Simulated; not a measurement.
ZnGeP2: response to strain

Base system: ZnGeP$_{2}$ in the chalcopyrite structure (space group I-42d, No. 122; a = 5.374 Å, c = 10.625 Å). Axes: x, y, z lie along a, b, c of the conventional cell.

Strains are applied to the cell and any free atomic positions relax.

All numbers come from LDA, scalar-relativistic without spin-orbit coupling.

Notes on the quantities. energy relative to the base: free energy F.

```tsv
uniaxial strain ε_zz (%)	energy relative to the base (meV/atom)
-3	7.6
-2.25	4.3
-1.5	1.9
-0.75	?
0	0.0
```

### Question
Fit ΔE = Aε² + Bε³ (ε in %) to the rows shown and predict the withheld row.

### Answer
Least squares on the printed values gives A = 0.855 and B = 0.0033 meV/atom (largest residual 0.0 meV/atom); this predicts 0.5 meV/atom, and the run gives 0.5 meV/atom, in agreement.

Whether these cells are dynamically stable was not tested.
